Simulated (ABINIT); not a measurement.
## ABINIT run on Ag2O (Pn-3m, 6 atoms in the cell): self-consistent single point

Method of the run: PBE, PAW (JTH v2.0 PBE PAW) (plane waves; ABINIT).

This input was run:

```
# Ag2O, JTH v2.0 PBE PAW
pp_dirpath "./"
pseudos "Ag.GGA_PBE-JTH.xml, O.GGA_PBE-JTH.xml"
acell 8.9837390992 8.9837390992 8.9837390992
rprim
         1.0000000000    0.0000000000    0.0000000000
         0.0000000000    1.0000000000    0.0000000000
         0.0000000000    0.0000000000    1.0000000000
natom 6
ntypat 2
znucl 47 8
typat 1 1 1 1 2 2
xred
         0.2500000000    0.2500000000    0.7500000000
         0.2500000000    0.7500000000    0.2500000000
         0.7500000000    0.7500000000    0.7500000000
         0.7500000000    0.2500000000    0.2500000000
         0.0000000000    0.0000000000    0.0000000000
         0.5000000000    0.5000000000    0.5000000000
ecut 48 Ry
pawecutdg 96 Ry
pawovlp -1
pawxcdev 0
ixc 11
occopt 6
tsmear 0.05 eV
nband 36
kptopt 1
ngkpt 5 5 5
nshiftk 1
shiftk 0 0 0
nstep 50
tolvrs 1.0e-11
prtwf 0
prtden 0
prtvol 1
enunit 2
```

The program printed (abridged):

```
 Symmetries : space group Pn -3 m (#224); Bravais cP (primitive cubic)

 -outvars: echo values of preprocessed input variables --------
            acell      8.9837390992E+00  8.9837390992E+00  8.9837390992E+00 Bohr
             ecut      2.40000000E+01 Hartree
           enunit           2
              ixc          11
         kptrlatt        5    0    0      0    5    0      0    0    5
          kptrlen      4.49186955E+01
            natom           6
            nband          36
            ngfft          40      40      40
          ngfftdg          60      60      60
             nkpt          10
            nstep          50
             nsym          48
           ntypat           2
           occopt           6
        pawecutdg      4.80000000E+01 Hartree
          pawovlp     -1.0000000000E+00
         pawxcdev           0
          spgroup         224
           tolvrs      1.00000000E-11
           tsmear      1.83746627E-03 Hartree
            typat      1  1  1  1  2  2
           useylm           1
             xred      2.5000000000E-01  2.5000000000E-01  7.5000000000E-01
                       2.5000000000E-01  7.5000000000E-01  2.5000000000E-01
                       7.5000000000E-01  7.5000000000E-01  7.5000000000E-01
                       7.5000000000E-01  2.5000000000E-01  2.5000000000E-01
                       0.0000000000E+00  0.0000000000E+00  0.0000000000E+00
                       5.0000000000E-01  5.0000000000E-01  5.0000000000E-01
            znucl       47.00000    8.00000

== DATASET  1 ==================================================================

 Exchange-correlation functional for the present dataset will be:
  GGA: Perdew-Burke-Ernzerhof functional - ixc=11
 Citation for XC functional:
  J.P.Perdew, K.Burke, M.Ernzerhof, PRL 77, 3865 (1996)

 Real(R)+Recip(G) space primitive vectors, cartesian coordinates (Bohr,Bohr^-1):
 R(1)=  8.9837391  0.0000000  0.0000000  G(1)=  0.1113122  0.0000000  0.0000000
 R(2)=  0.0000000  8.9837391  0.0000000  G(2)=  0.0000000  0.1113122  0.0000000
 R(3)=  0.0000000  0.0000000  8.9837391  G(3)=  0.0000000  0.0000000  0.1113122
 Unit cell volume ucvol=  7.2505574E+02 bohr^3
 Angles (23,13,12)=  9.00000000E+01  9.00000000E+01  9.00000000E+01 degrees

 Coarse grid specifications (used for wave-functions):

 getcut: wavevector=  0.0000  0.0000  0.0000  ngfft=  40  40  40
         ecut(hartree)=     24.000   => boxcut(ratio)=   2.01898

 Fine grid specifications (used for densities):

 getcut: wavevector=  0.0000  0.0000  0.0000  ngfft=  60  60  60
         ecut(hartree)=     48.000   => boxcut(ratio)=   2.14145

   9.57259751E+03                                ecore*ucvol(ha*bohr**3)

_setup2: Arith. and geom. avg. npw (full set) are    4074.456    4074.433

--- !BeginCycle
solver: {iscf: 17, nstep: 50, nline: 4, wfoptalg: 10, }
tolerances: {tolvrs: 1.00E-11, }
...

     iter   Etot(hartree)      deltaE(h)  residm     nres2
 ETOT  1  -185.08219495976    -1.851E+02 6.869E-02 5.517E+01
 ETOT  2  -185.13323108021    -5.104E-02 9.521E-04 5.672E+01
 ETOT  3  -185.04678499161     8.645E-02 4.212E-03 1.740E+00
 ETOT  4  -185.04696737218    -1.824E-04 4.912E-04 6.764E-02
 ETOT  5  -185.04687548177     9.189E-05 1.349E-04 1.267E-02
 ETOT  6  -185.04687644712    -9.654E-07 1.389E-04 1.603E-03
   [... 4 lines left out ...]
 ETOT 11  -185.04687417683     5.445E-10 1.369E-05 1.005E-08
 ETOT 12  -185.04687417683     5.684E-13 4.899E-05 7.165E-09
 ETOT 13  -185.04687417682     5.940E-12 1.111E-05 5.017E-11
 ETOT 14  -185.04687417682    -2.530E-12 3.806E-05 3.706E-10
 ETOT 15  -185.04687417682     4.832E-12 7.799E-06 6.147E-12

 At SCF step   15       nres2   =  6.15E-12 < tolvrs=  1.00E-11 =>converged.

 Cartesian components of stress tensor (hartree/bohr^3)
  sigma(1 1)= -9.71635995E-05  sigma(3 2)=  0.00000000E+00
  sigma(2 2)= -9.71635995E-05  sigma(3 1)=  0.00000000E+00
  sigma(3 3)= -9.71635995E-05  sigma(2 1)=  0.00000000E+00

 ----iterations are completed or convergence reached----

 reduced coordinates (array xred) for    6 atoms
       0.250000000000      0.250000000000      0.750000000000
       0.250000000000      0.750000000000      0.250000000000
       0.750000000000      0.750000000000      0.750000000000
       0.750000000000      0.250000000000      0.250000000000
       0.000000000000      0.000000000000      0.000000000000
       0.500000000000      0.500000000000      0.500000000000
 cartesian forces (eV/Angstrom) at end:
    1     -0.00000000000000    -0.00000000000000    -0.00000000000000
    2     -0.00000000000000    -0.00000000000000    -0.00000000000000
    3     -0.00000000000000    -0.00000000000000    -0.00000000000000
    4     -0.00000000000000    -0.00000000000000    -0.00000000000000
    5     -0.00000000000000    -0.00000000000000    -0.00000000000000
    6     -0.00000000000000    -0.00000000000000    -0.00000000000000
 frms,max,avg= 0.0000000E+00 0.0000000E+00   0.000E+00  0.000E+00  0.000E+00 e/A
 length scales=  8.983739099200  8.983739099200  8.983739099200 bohr
              =  4.753989979215  4.753989979215  4.753989979215 angstroms
 Fermi (or HOMO) energy (hartree) =   0.05967   Average Vxc (hartree)=  -0.38452
 Eigenvalues (hartree) for nkpt=  10  k points:
 kpt#   1, nband= 36, wtk=  0.00800, kpt=  0.0000  0.0000  0.0000 (reduced coord)
  -0.62892   -0.60497   -0.18644   -0.18644   -0.18644   -0.10627   -0.09471   -0.09471
  -0.08716   -0.08716   -0.08716   -0.07191   -0.07191   -0.07191   -0.05527   -0.05527
  -0.04930   -0.04930   -0.04930   -0.04214   -0.04214   -0.04214   -0.03628   -0.03628
  -0.03628    0.05902    0.05913    0.05913    0.05913    0.13658    0.13658    0.32330
   0.32330    0.32330    0.37696    0.37953
      occupation numbers for kpt#   1
   2.00000    2.00000    2.00000    2.00000    2.00000    2.00000    2.00000    2.00000
   2.00000    2.00000    2.00000    2.00000    2.00000    2.00000    2.00000    2.00000
   2.00000    2.00000    2.00000    2.00000    2.00000    2.00000    2.00000    2.00000
   2.00000    1.56372    1.47347    1.47347    1.47347    0.00000    0.00000    0.00000
   0.00000    0.00000    0.00000    0.00000
 prteigrs : prtvol=0 or 1, do not print more k-points.

 Fermi (or HOMO) energy (eV) =   1.62373   Average Vxc (eV)= -10.46335
 Eigenvalues (   eV  ) for nkpt=  10  k points:
 kpt#   1, nband= 36, wtk=  0.00800, kpt=  0.0000  0.0000  0.0000 (reduced coord)
 -17.11389  -16.46214   -5.07328   -5.07328   -5.07328   -2.89178   -2.57717   -2.57717
  -2.37178   -2.37178   -2.37178   -1.95683   -1.95683   -1.95683   -1.50398   -1.50398
  -1.34164   -1.34164   -1.34164   -1.14669   -1.14669   -1.14669   -0.98716   -0.98716
  -0.98716    1.60588    1.60907    1.60907    1.60907    3.71665    3.71665    8.79738
   8.79738    8.79738   10.25774   10.32748
 prteigrs : prtvol=0 or 1, do not print more k-points.

--- !EnergyTerms
comment             : Components of total free energy in Hartree
kinetic             :  5.55115125575722E+01
hartree             :  4.47057020573272E+01
xc                  : -5.47123378517004E+01
Ewald energy        : -1.49871290705832E+02
psp_core            :  1.32025677919573E+01
local_psp           : -1.17777316964941E+02
spherical_terms     :  2.38942996527449E+01
internal            : -1.85046863462872E+02
'-kT*entropy'       : -1.15147110096890E-05
total_energy        : -1.85046874977583E+02
total_energy_eV     : -5.03538154710844E+03
...

-Cartesian components of stress tensor (GPa)         [Pressure=  2.8587E+00 GPa]
- sigma(1 1)= -2.85865131E+00  sigma(3 2)=  0.00000000E+00
- sigma(2 2)= -2.85865131E+00  sigma(3 1)=  0.00000000E+00
- sigma(3 3)= -2.85865131E+00  sigma(2 1)=  0.00000000E+00

 Calculation completed.
```

The run converged in 15 iterations.

The starting cell comes from a database of computed structures (which also holds hypothetical and non-ambient phases and stackings), without a prior relaxation at this level. The run gives no clean gap (levels at the Fermi energy touch, overlap or are partly filled at this smearing), which alone does not show that the compound is a metal.

Cost on one core of a shared machine: roughly 80 s.
